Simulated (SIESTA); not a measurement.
A self-consistent single point of LaSnPt (Pnma, 12 atoms in the cell) with SIESTA.

Method of the run: GGA PBEsol with spin-orbit coupling, numerical atomic orbitals DZP, PseudoDojo PBEsol fully relativistic norm-conserving potentials (rewritten from UPF to PSML) in SIESTA.

```yaml
crystal:
  lattice:
    - [7.57927, 0.00000, 0.00000]
    - [0.00000, 4.64195, 0.00000]
    - [0.00000, 0.00000, 8.04579]
  atoms:
    - { symbol: La, position: [0.48344, 0.75000, 0.80666] }
    - { symbol: La, position: [0.51656, 0.25000, 0.19334] }
    - { symbol: La, position: [0.01656, 0.25000, 0.30666] }
    - { symbol: La, position: [0.98344, 0.75000, 0.69334] }
    - { symbol: Sn, position: [0.67217, 0.25000, 0.58262] }
    - { symbol: Sn, position: [0.32783, 0.75000, 0.41738] }
    - { symbol: Sn, position: [0.82783, 0.75000, 0.08262] }
    - { symbol: Sn, position: [0.17217, 0.25000, 0.91738] }
    - { symbol: Pt, position: [0.79170, 0.25000, 0.90744] }
    - { symbol: Pt, position: [0.20830, 0.75000, 0.09256] }
    - { symbol: Pt, position: [0.70830, 0.75000, 0.40744] }
    - { symbol: Pt, position: [0.29170, 0.25000, 0.59256] }
```

Reference input (self-consistent single point, DFT, GGA PBEsol, numerical atomic orbitals DZP, PseudoDojo PBEsol standard norm-conserving potentials (rewritten from UPF to PSML)): XC.functional = GGA; XC.authors = PBEsol; potentials = PseudoDojo PBEsol standard; PAO.BasisSize = DZP; PAO.EnergyShift = 0.01 Ry; MeshCutoff = 350 Ry; kgrid.MonkhorstPack = 4 6 4; OccupationFunction = FD; ElectronicTemperature = 100 meV; MaxSCFIterations = 150; SCF.Mixer.Method = Pulay; SCF.Mixer.Weight = 0.25. This run's input differs from it in these lines:

```diff
@@ -1,2 +1,2 @@
-# files in the folder: La.psml Sn.psml Pt.psml (PseudoDojo PBEsol standard)
+# files in the folder: La.psml Sn.psml Pt.psml (PseudoDojo PBEsol fully relativistic)
 SystemName  LaSnPt
@@ -45,2 +45,17 @@
 ElectronicTemperature        100.0 meV
+Spin                         spin-orbit
+%block DM.InitSpin
+  1 0.00 0.00 0.00
+  2 0.00 0.00 0.00
+  3 0.00 0.00 0.00
+  4 0.00 0.00 0.00
+  5 0.00 0.00 0.00
+  6 0.00 0.00 0.00
+  7 0.00 0.00 0.00
+  8 0.00 0.00 0.00
+  9 0.00 0.00 0.00
+  10 0.00 0.00 0.00
+  11 0.00 0.00 0.00
+  12 0.00 0.00 0.00
+%endblock DM.InitSpin
```

Output (repeated stretches shortened):

```
        iscf     Eharris(eV)        E_KS(eV)     FreeEng(eV)     dDmax    Ef(eV) dHmax(eV)
   scf:    1   -26165.649315   -26483.195197   -26483.491459  0.727483 -2.980632 32.527905
     spin moment: {S} , |S| = {   -0.00000   -0.00000   -0.00000 }     0.00000
   scf:    2   -26512.927476   -26587.279540   -26587.496175  0.351621 -4.248050 10.740815
     spin moment: {S} , |S| = {   -0.00000    0.00000    0.00000 }     0.00000
   scf:    3   -26610.546107   -26602.851575   -26603.076495  0.046426 -4.116844  2.311756
     spin moment: {S} , |S| = {    0.00000    0.00000   -0.00000 }     0.00000
   [... lines left out ...]
     spin moment: {S} , |S| = {   -0.00000   -0.00000    0.00000 }     0.00000
   scf:    9   -26604.550243   -26604.561668   -26604.797388  0.000561 -4.179640  0.011718
     spin moment: {S} , |S| = {    0.00000    0.00000    0.00000 }     0.00000
   scf:   10   -26604.563021   -26604.561682   -26604.797403  0.000051 -4.180005  0.002092
     spin moment: {S} , |S| = {   -0.00000   -0.00000   -0.00000 }     0.00000
   scf:   11   -26604.561822   -26604.561694   -26604.797404  0.000034 -4.180099  0.000853
     spin moment: {S} , |S| = {    0.00000    0.00000   -0.00000 }     0.00000
SCF Convergence by DM+H criterion
max |DM_out - DM_in|         :     0.0000336683
max |H_out - H_in|      (eV) :     0.0008529965
SCF cycle converged after 11 iterations

Using DM_out to compute the final energy and forces

siesta: E_KS(eV) =           -26604.5617

siesta: E_KS - E_eggbox =    -26604.5617

siesta: Atomic forces (eV/Ang):
     1    0.034623    0.000000    0.161662
     2   -0.034623    0.000000   -0.161662
     3   -0.034623   -0.000000    0.161662
     4    0.034623   -0.000000   -0.161662
     5   -0.105053   -0.000000    0.078484
     6    0.105053    0.000000   -0.078484
     7    0.105053   -0.000000    0.078484
     8   -0.105053    0.000000   -0.078484
     9    0.227193   -0.000000    0.009256
    10   -0.227193    0.000000   -0.009256
    11   -0.227193   -0.000000    0.009257
   [... lines left out ...]
siesta: FreeEng =    -26604.797404
siesta: Cell volume =        283.071750 Ang**3
siesta:         -24.30140124        -25.62026722  kBar
   [... lines left out ...]
     9     0.018027   17.981973    0.000000    0.000000   -0.000000    0.000000  Pt
    10     0.018027   17.981973    0.000000    0.000000   -0.000000    0.000000  Pt
    11     0.018027   17.981973    0.000000    0.000000    0.000000   -0.000000  Pt
    12     0.018027   17.981973    0.000000    0.000000    0.000000   -0.000000  Pt
 Total     0.000000                0.000000    0.000000    0.000000    0.000000
```

The run converged in 11 iterations. Against the reference run the pressure goes from 0.56 to -2.43 GPa and the largest force goes from 0.157 to 0.227 eV/Å. These shifts aren't the effect of spin-orbit coupling alone: the potentials changed too, and with them the DZP orbitals that SIESTA generates from them.

The starting cell comes from a database of computed structures (which also holds hypothetical and non-ambient phases and stackings), without a prior relaxation at this level. Values carry the incompleteness of an atom-centred basis.

Cost on one core of a shared machine: roughly 10 min.
